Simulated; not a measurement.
Base system: KMgF₃ in the cubic perovskite structure (space group Pm-3m, No. 221).

```yaml
crystal:
  lattice:
    - [4.05412, 0.00000, 0.00000]
    - [0.00000, 4.05412, 0.00000]
    - [0.00000, 0.00000, 4.05412]
  atoms:
    - { symbol: K, position: [0.00000, 0.00000, 0.00000] }
    - { symbol: Mg, position: [0.50000, 0.50000, 0.50000] }
    - { symbol: F, position: [0.50000, 0.00000, 0.50000] }
    - { symbol: F, position: [0.00000, 0.50000, 0.50000] }
    - { symbol: F, position: [0.50000, 0.50000, 0.00000] }
```

Cartesian axes are those of the cell as printed.

Method: PBE, PAW, 420 eV (spin-orbit coupling left out).

For the base:

The band gap is 6.96 eV. The shortest interatomic distance is 2.027 Å.

Now apply this change: the cell is compressed by 1.20 % along z with no lateral relaxation; the atoms relax in the strained cell.

### Question
Predict the new band gap.

### Answer
The band gap grows by 0.08 eV (6.96 eV → 7.04 eV).

### Question
Predict the new stress.

### Answer
The stress (xx, yy, zz, yz, xz, xy; compression positive) is (0.49, 0.49, 1.56, 0.00, 0.00, 0.00) GPa.

### Question
What does the calculation give for the shortest interatomic distance after the change?

### Answer
The shortest interatomic distance falls by 0.024 Å, from 2.027 Å to 2.003 Å.

No phonon test of stability was made.
